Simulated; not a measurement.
## AlN tubes

Calculation: PBE (plane waves to 420 eV, PAW). Each body is periodic along its axis alone, with about 11 Å of vacuum beside it. Hypothetical models, rolled from the flat sheet. The length along the axis was relaxed with the atoms. Each keeps the symmetry and the number of atoms per period of its start, and lower forms weren't sought.

```
body    diameter (Å)  x = 1/diameter²  energy over the flat sheet (meV/atom)
------  ------------  ---------------  -------------------------------------
(4,0)           4.27           0.0548                                    261
(5,0)           5.19           0.0371                                    161
(4,4)           6.92           0.0209                                     75
(6,6)          10.36           0.0093                               withheld
(12,0)         12.02           0.0069                                     26
(7,7)          12.09           0.0068                                     25
(8,8)          13.81           0.0052                                     19
(9,9)          15.53           0.0041                                     15
```

Q: Fit a straight line in x to the 7 rows given and predict the withheld one.

A: Bending a plate to a radius R costs an energy that goes as 1/R². Least squares through the means (x̄ = 0.0194, ȳ = 83.1) gives y = -9 + 4770 x, which misses the given rows by 16 meV/atom at most. At x = 0.0093 it predicts 35 meV/atom. The calculation gives 34 meV/atom, so the line is off by +1 meV/atom.
